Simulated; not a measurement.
Start of a relaxation of (GaN)6/(VN)6 rock salt (001) superlattice on VN (GaN held in this type, which need not be the stable form):

```yaml
crystal:
  lattice:
    - [2.90946, 0.00000, 0.00000]
    - [0.00000, 2.90946, 0.00000]
    - [0.00000, 0.00000, 25.43616]
  atoms:
    - { symbol: Ga, position: [0.00000, 0.00000, 0.00000] }
    - { symbol: N, position: [0.50000, 0.50000, 0.00000] }
    - { symbol: Ga, position: [0.50000, 0.50000, 0.08567] }
    - { symbol: N, position: [0.00000, 0.00000, 0.08567] }
    - { symbol: Ga, position: [0.00000, 0.00000, 0.17133] }
    - { symbol: N, position: [0.50000, 0.50000, 0.17133] }
    - { symbol: Ga, position: [0.50000, 0.50000, 0.25700] }
    - { symbol: N, position: [0.00000, 0.00000, 0.25700] }
    - { symbol: Ga, position: [0.00000, 0.00000, 0.34267] }
    - { symbol: N, position: [0.50000, 0.50000, 0.34267] }
    - { symbol: Ga, position: [0.50000, 0.50000, 0.42834] }
    - { symbol: N, position: [0.00000, 0.00000, 0.42834] }
    - { symbol: V, position: [0.00000, 0.00000, 0.51167] }
    - { symbol: N, position: [0.50000, 0.50000, 0.51167] }
    - { symbol: V, position: [0.50000, 0.50000, 0.59267] }
    - { symbol: N, position: [0.00000, 0.00000, 0.59267] }
    - { symbol: V, position: [0.00000, 0.00000, 0.67367] }
    - { symbol: N, position: [0.50000, 0.50000, 0.67367] }
    - { symbol: V, position: [0.50000, 0.50000, 0.75467] }
    - { symbol: N, position: [0.00000, 0.00000, 0.75467] }
    - { symbol: V, position: [0.00000, 0.00000, 0.83567] }
    - { symbol: N, position: [0.50000, 0.50000, 0.83567] }
    - { symbol: V, position: [0.50000, 0.50000, 0.91667] }
    - { symbol: N, position: [0.00000, 0.00000, 0.91667] }
```

Calculation: PBE (plane waves to 420 eV, PAW). No spin–orbit coupling; the runs are not spin-polarised. Its k-point mesh 13×13×2, Fermi–Dirac width 0.05 eV.

Held fixed: cell quantities a, b, angles; free forces relaxed under 0.02 eV/Å.

**Question.** What does it relax into, and how much energy is released?

**Answer.** The energy falls by 0.668 eV, and the end has space group P4/nmm, which the start had and the run cannot lower.

```yaml
crystal:
  lattice:
    - [2.90946, 0.00000, 0.00000]
    - [0.00000, 2.90946, 0.00000]
    - [0.00000, 0.00000, 26.08395]
  atoms:
    - { symbol: Ga, position: [0.00000, 0.00000, 0.00129] }
    - { symbol: N, position: [0.50000, 0.50000, 0.99917] }
    - { symbol: Ga, position: [0.50000, 0.50000, 0.08608] }
    - { symbol: N, position: [0.00000, 0.00000, 0.08552] }
    - { symbol: Ga, position: [0.00000, 0.00000, 0.17150] }
    - { symbol: N, position: [0.50000, 0.50000, 0.17113] }
    - { symbol: Ga, position: [0.50000, 0.50000, 0.25683] }
    - { symbol: N, position: [0.00000, 0.00000, 0.25721] }
    - { symbol: Ga, position: [0.00000, 0.00000, 0.34225] }
    - { symbol: N, position: [0.50000, 0.50000, 0.34282] }
    - { symbol: Ga, position: [0.50000, 0.50000, 0.42705] }
    - { symbol: N, position: [0.00000, 0.00000, 0.42916] }
    - { symbol: V, position: [0.00000, 0.00000, 0.51790] }
    - { symbol: N, position: [0.50000, 0.50000, 0.51023] }
    - { symbol: V, position: [0.50000, 0.50000, 0.58861] }
    - { symbol: N, position: [0.00000, 0.00000, 0.59584] }
    - { symbol: V, position: [0.00000, 0.00000, 0.67844] }
    - { symbol: N, position: [0.50000, 0.50000, 0.67177] }
    - { symbol: V, position: [0.50000, 0.50000, 0.74990] }
    - { symbol: N, position: [0.00000, 0.00000, 0.75656] }
    - { symbol: V, position: [0.00000, 0.00000, 0.83972] }
    - { symbol: N, position: [0.50000, 0.50000, 0.83249] }
    - { symbol: V, position: [0.50000, 0.50000, 0.91044] }
    - { symbol: N, position: [0.00000, 0.00000, 0.91811] }
```
